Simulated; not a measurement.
Starting geometry of a relaxation of a model of amorphous Ge12Sb12Te28C4, as a machine-learned potential (CHGNet) left it. It is a model cell: composition and starting density were chosen by hand, and all elements were melted together.

```
CGe3Sb3Te7
1.0
   12.08085     0.00000     0.00000
    0.00000    12.08085     0.00000
    0.00000     0.00000    12.08085
Ge Sb Te C
12 12 28 4
Direct
  0.94839   0.77743   0.23762
  0.71006   0.53825   0.99173
  0.37554   0.30938   0.74342
  0.87300   0.23568   0.93695
  0.20627   0.37461   0.84542
  0.49463   0.42659   0.86109
  0.90878   0.35667   0.67712
  0.12781   0.95870   0.35777
  0.43401   0.12465   0.98911
  0.08126   0.68182   0.51928
  0.58843   0.16026   0.47546
  0.93884   0.50075   0.22969
  0.00632   0.22542   0.37343
  0.28233   0.18358   0.26424
  0.18623   0.44282   0.49446
  0.18241   0.88293   0.09678
  0.20051   0.90463   0.80950
  0.40464   0.64593   0.68605
  0.65281   0.80193   0.22108
  0.46046   0.53086   0.30024
  0.90028   0.00850   0.16011
  0.58982   0.90475   0.74773
  0.91311   0.98485   0.61530
  0.24833   0.11512   0.54767
  0.80380   0.09399   0.42223
  0.51902   0.68203   0.48134
  0.11608   0.33676   0.19180
  0.76906   0.05295   0.81362
  0.82688   0.24442   0.15257
  0.97853   0.83215   0.78717
  0.33796   0.93006   0.26792
  0.71436   0.26204   0.65763
  0.55491   0.00826   0.13222
  0.60895   0.28434   0.97883
  0.56235   0.93855   0.51176
  0.91000   0.45328   0.89524
  0.42296   0.09418   0.74604
  0.92868   0.45208   0.47112
  0.63063   0.57792   0.77162
  0.06156   0.18490   0.68420
  0.09660   0.66069   0.04034
  0.88791   0.78320   0.45458
  0.75709   0.77804   0.00832
  0.21658   0.86725   0.56273
  0.33132   0.47069   0.00256
  0.19359   0.09212   0.96920
  0.41385   0.37903   0.53940
  0.50307   0.29058   0.29033
  0.70328   0.54987   0.23214
  0.17082   0.55823   0.71812
  0.23313   0.61685   0.34139
  0.41590   0.79275   0.88208
  0.15729   0.11775   0.38661
  0.04932   0.91150   0.22290
  0.81853   0.84736   0.16803
  0.99804   0.63778   0.18139
```

All values below come from PBE-D3(BJ), scalar-relativistic without spin-orbit coupling, PAW (unnamed code default set, large-core Te) (plane waves to 420 eV). Sampling: one k-point at (1/4, 1/4, 1/4); Fermi-Dirac width 0.05 eV; no spin polarisation. The cell may change its volume, not its shape.

Cut-offs for bonds: Ge-Ge 2.78 Å, Ge-Sb 3.11 Å, Ge-Te 3.14 Å, Ge-C 2.34 Å, Sb-Sb 3.34 Å, Sb-Te 3.22 Å, Sb-C 2.58 Å, Te-Te 3.31 Å, Te-C 2.57 Å, C-C 1.82 Å.

### Question
What does the relaxation do?

### Answer
The energy falls by 168 meV/atom in 52 steps, and the largest force component goes from 0.86 to 0.019 eV/Å. Self-consistency was reached. The volume changes by -5.5 %, to 1665.6 Å³ (the energy change holds a step of up to some meV/atom where a fresh plane-wave basis is taken at the new cell). Stress components of up to 0.5 GPa stay. Mean coordination at one set of cut-offs (metal atoms count anions alone where O, N, F or Cl are present): Ge 3.92 to 3.58, Sb 4.08 to 3.50, Te 3.04 to 2.57, C 3.75 to 3.75. A later run seeded with moments lost them.

### Question
Which 12 atoms move most, and how (Å, apart from the cell's own change and a common shift)?

### Answer

```json
[
 {"atom": "Te45", "dx": "1.18", "dy": "1.36", "dz": "-0.10"},
 {"atom": "Sb22", "dx": "0.48", "dy": "-0.39", "dz": "-1.53"},
 {"atom": "Ge10", "dx": "-0.06", "dy": "1.35", "dz": "0.10"},
 {"atom": "Te35", "dx": "-0.46", "dy": "1.10", "dz": "-0.60"},
 {"atom": "Ge11", "dx": "1.15", "dy": "0.35", "dz": "-0.54"},
 {"atom": "Ge9", "dx": "0.26", "dy": "0.95", "dz": "0.87"},
 {"atom": "Te52", "dx": "0.87", "dy": "0.10", "dz": "-0.94"},
 {"atom": "Ge5", "dx": "-0.60", "dy": "0.77", "dz": "0.82"},
 {"atom": "Sb17", "dx": "1.13", "dy": "0.57", "dz": "-0.05"},
 {"atom": "Sb23", "dx": "0.07", "dy": "-0.76", "dz": "0.99"},
 {"atom": "Te30", "dx": "0.21", "dy": "-0.51", "dz": "1.08"},
 {"atom": "Te25", "dx": "0.50", "dy": "-0.97", "dz": "0.01"}
]
```
